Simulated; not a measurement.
Take CdTe in the rock salt structure (space group Fm-3m, No. 225; a = 6.024 Å; a model cell; relaxed with 0.1 eV smearing) as the base.

The values are results of PBE-D3(BJ)/PAW, scalar-relativistic without spin-orbit coupling, not measurements.

Before the change:

```
Item        Value
--------  -------
Pressure  0.0 GPa
Band gap     zero
```

Now apply this change: the cell is scaled by 1.0304 in all directions, atoms relaxed at fixed cell.

Predict the new energy relative to the base, pressure and band gap.

The energy increases by 34 meV/atom; the pressure goes from zero to -3.9 GPa; the band gap is still zero.

The cells carry an imposed strain or load. No phonon test of stability was made. The base started in Pnma and relaxed to Fm-3m at this level. The final runs are not spin-polarised. This is not the structure that CdTe has at room temperature and ambient pressure.
